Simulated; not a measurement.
Start of a relaxation of Pt-slab on SiC(0001), H below, bare-slab (a run towards one local minimum of the spacing) (the planes next to the gap being Si below and Pt above; layers strained to one cell):

```
CELL_PARAMETERS angstrom
      5.37145     0.00000     0.00000
     -2.68573     4.65182     0.00000
      0.00000     0.00000    33.85800
ATOMIC_POSITIONS crystal
  C  0.33333 0.33333 0.29830
  C  0.66667 0.00000 0.29830
  C  0.00000 0.66667 0.29830
  Si 0.33333 0.00000 0.31722
  Si 0.66667 0.66667 0.31722
  Si 0.00000 0.33333 0.31722
  C  0.33333 0.00000 0.37304
  C  0.66667 0.66667 0.37304
  C  0.00000 0.33333 0.37304
  Si 0.00000 0.00000 0.39195
  Si 0.33333 0.66667 0.39195
  Si 0.66667 0.33333 0.39195
  C  0.00000 0.00000 0.44777
  C  0.33333 0.66667 0.44777
  C  0.66667 0.33333 0.44777
  Si 0.33333 0.33333 0.46668
  Si 0.66667 0.00000 0.46668
  Si 0.00000 0.66667 0.46668
  H  0.33333 0.33333 0.26582
  H  0.66667 0.00000 0.26582
  H  0.00000 0.66667 0.26582
  Pt 0.33333 0.16667 0.53313
  Pt 0.33333 0.66667 0.53313
  Pt 0.83333 0.16667 0.53313
  Pt 0.83333 0.66667 0.53313
  Pt 0.16667 0.83333 0.60015
  Pt 0.16667 0.33333 0.60015
  Pt 0.66667 0.83333 0.60015
  Pt 0.66667 0.33333 0.60015
  Pt 0.00000 0.00000 0.66716
  Pt 0.00000 0.50000 0.66716
  Pt 0.50000 0.00000 0.66716
  Pt 0.50000 0.50000 0.66716
  Pt 0.33333 0.16667 0.73418
  Pt 0.33333 0.66667 0.73418
  Pt 0.83333 0.16667 0.73418
  Pt 0.83333 0.66667 0.73418
```

These are PBE+D3(BJ) (plane waves to 420 eV, PAW) values and carry that method's errors. Scalar-relativistic, without spin–orbit coupling. Its k-point mesh 7×7×1, Fermi–Dirac width 0.05 eV. A dipole correction is on.

Held fixed: the whole cell; x and y of atoms 30, 31, 32, 33, 34, 35, 36, 37 are held; free forces relaxed under 0.02 eV/Å.

Q: What does it relax into, and how much energy is released?

A: The energy falls by 0.848 eV, and the end has space group P3, which the start had and the run cannot lower; the largest move of an atom within the cell is 0.287 Å (Pt34).

```
CELL_PARAMETERS angstrom
      5.37145     0.00000     0.00000
     -2.68573     4.65182     0.00000
      0.00000     0.00000    33.85800
ATOMIC_POSITIONS crystal
  C  0.33334 0.33275 0.29719
  C  0.66725 0.00059 0.29719
  C  0.99941 0.66666 0.29719
  Si 0.33332 0.99888 0.31468
  Si 0.66556 0.66668 0.31468
  Si 0.00112 0.33444 0.31468
  C  0.33331 0.99843 0.37042
  C  0.66512 0.66669 0.37042
  C  0.00157 0.33488 0.37042
  Si 0.00000 0.00000 0.38836
  Si 0.33333 0.66667 0.38980
  Si 0.66667 0.33333 0.38833
  C  0.00000 0.00000 0.44333
  C  0.33333 0.66667 0.44745
  C  0.66667 0.33333 0.44329
  Si 0.33352 0.32303 0.46392
  Si 0.67697 0.01049 0.46392
  Si 0.98951 0.66648 0.46392
  H  0.33336 0.33139 0.26453
  H  0.66861 0.00198 0.26453
  H  0.99802 0.66664 0.26453
  Pt 0.33327 0.17231 0.52968
  Pt 0.33333 0.66667 0.53214
  Pt 0.82769 0.16096 0.52968
  Pt 0.83904 0.66673 0.52968
  Pt 0.16805 0.83482 0.60189
  Pt 0.16518 0.33324 0.60189
  Pt 0.66676 0.83195 0.60189
  Pt 0.66667 0.33333 0.60264
  Pt 0.00000 0.00000 0.67114
  Pt 0.00000 0.50000 0.67232
  Pt 0.50000 0.00000 0.67232
  Pt 0.50000 0.50000 0.67232
  Pt 0.33333 0.16667 0.74264
  Pt 0.33333 0.66667 0.74246
  Pt 0.83333 0.16667 0.74264
  Pt 0.83333 0.66667 0.74264
```
